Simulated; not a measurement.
PbS (Cmcm, No. 63, 4 atoms in the cell; start mp-1018115; high-pressure phase), treated with PBEsol (plane waves, PAW).

Numerical settings: plane-wave cutoff 520 eV, 8×8×8 k mesh, Fermi–Dirac smearing 0.01 eV, scalar-relativistic PAW data made under PBE.

Cell (relaxed at this level):

Space group Cmcm (No. 63); a = 4.0982 Å, b = 11.5890 Å, c = 4.2352 Å, α = 90.00°, β = 90.00°, γ = 90.00°

```csv
atom,site,symmetry,x,y,z
Pb,4c,m2m,0.0000,0.1269,0.7500
S,4c,m2m,0.0000,0.6411,0.2500
```
(The calculation used a cell of 4 atoms; values per cell refer to that cell.)

Task: Give the computed band gap and Γ–Γ gap.

Result: 
- band gap: 0.97 eV
- Γ–Γ gap: 5.14 eV

Spin–orbit coupling is not included; with these elements it can move the gap by several tenths of an eV or more.

Computed values are for the static lattice.

A start named mp-… is a Materials Project structure, which need not be a measured phase.

The program is a code for electronic structure.
